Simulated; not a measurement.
A structure of 3C silicon carbide (1 1 1) on wurtzite GaN (0 0 1) (film strained to the substrate, started from cuts of the bulks and a machine-learned relaxation; slabs Ga6N6 and C5Si5, which can lie off the formulas) off equilibrium:

```yaml
crystal:
  lattice:
    - [3.21848, 0.00000, -0.00101]
    - [1.60924, 2.78728, -0.00027]
    - [1.60014, 0.93157, 28.93879]
  atoms:
    - { symbol: Ga, position: [0.66165, 0.66527, 0.03094] }
    - { symbol: Ga, position: [0.30247, 0.28998, 0.12237] }
    - { symbol: N, position: [0.64580, 0.63022, 0.09991] }
    - { symbol: N, position: [0.27257, 0.26957, 0.18941] }
    - { symbol: Ga, position: [0.59781, 0.59507, 0.21292] }
    - { symbol: Ga, position: [0.23272, 0.23211, 0.30334] }
    - { symbol: N, position: [0.57382, 0.57342, 0.27957] }
    - { symbol: N, position: [0.21193, 0.20979, 0.36980] }
    - { symbol: Ga, position: [0.53758, 0.53501, 0.39407] }
    - { symbol: Ga, position: [0.17949, 0.16916, 0.48546] }
    - { symbol: N, position: [0.52049, 0.51216, 0.46028] }
    - { symbol: N, position: [0.18243, 0.15264, 0.54913] }
    - { symbol: C, position: [0.59221, 0.42418, 0.62674] }
    - { symbol: C, position: [0.90395, 0.73093, 0.71150] }
    - { symbol: C, position: [0.21628, 0.03492, 0.79599] }
    - { symbol: C, position: [0.52032, 0.33896, 0.88067] }
    - { symbol: C, position: [0.81358, 0.64511, 0.96532] }
    - { symbol: Si, position: [0.26881, 0.09546, 0.60605] }
    - { symbol: Si, position: [0.57584, 0.40445, 0.69134] }
    - { symbol: Si, position: [0.88906, 0.70829, 0.77624] }
    - { symbol: Si, position: [0.19408, 0.01235, 0.86091] }
    - { symbol: Si, position: [0.48954, 0.31782, 0.94524] }
```

Level of theory: PBE (plane waves to 420 eV, PAW). Scalar-relativistic, without spin–orbit coupling; the runs are not spin-polarised. Its k-point mesh 8×8×1, Fermi–Dirac width 0.05 eV.

**Question.** What forces act on the atoms (eV/Å, in the order given), and what is the pressure?

**Answer.** 
| atom | Fx | Fy | Fz |
|---|---|---|---|
| Ga1 | 0.126 | -0.056 | 1.628 |
| Ga2 | 0.061 | -0.012 | -0.106 |
| N3 | 0.034 | 0.023 | -0.513 |
| N4 | 0.021 | -0.004 | 0.031 |
| Ga5 | 0.014 | 0.000 | -0.093 |
| Ga6 | 0.007 | -0.001 | -0.213 |
| N7 | 0.011 | -0.003 | 0.172 |
| N8 | 0.011 | 0.000 | 0.365 |
| Ga9 | 0.008 | -0.001 | -0.438 |
| Ga10 | -0.026 | 0.040 | -0.517 |
| N11 | 0.060 | -0.036 | 0.580 |
| N12 | 0.223 | -0.120 | -0.525 |
| C13 | -0.109 | 0.056 | 0.426 |
| C14 | -0.033 | 0.003 | 0.314 |
| C15 | -0.052 | 0.001 | 0.480 |
| C16 | -0.096 | 0.024 | 0.216 |
| C17 | -0.040 | 0.028 | -1.028 |
| Si18 | -0.092 | 0.072 | -0.311 |
| Si19 | 0.016 | -0.021 | -0.127 |
| Si20 | -0.039 | 0.001 | -0.440 |
| Si21 | -0.016 | -0.003 | -0.468 |
| Si22 | -0.090 | 0.010 | 0.568 |

Pressure: -3.64 GPa.
